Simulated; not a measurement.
HgBr (I4/mmm, No. 139) was calculated with PBE-D3(BJ) (PAW).

Settings: plane-wave cutoff 500 eV, scalar-relativistic PAW data made under PBE.

Computed at the level's own relaxed cell.

Q: What does this level give for the equilibrium volume per atom, lattice constant a and c axis length?

A: 
equilibrium volume per atom: 30.50 Å³/atom
lattice constant a: 4.651 Å
c axis length: 11.282 Å

Spin–orbit coupling is not included; it can shift volumes and moduli of such heavy elements.

It cost about 4 core-minutes (a rough figure) of CPU time.
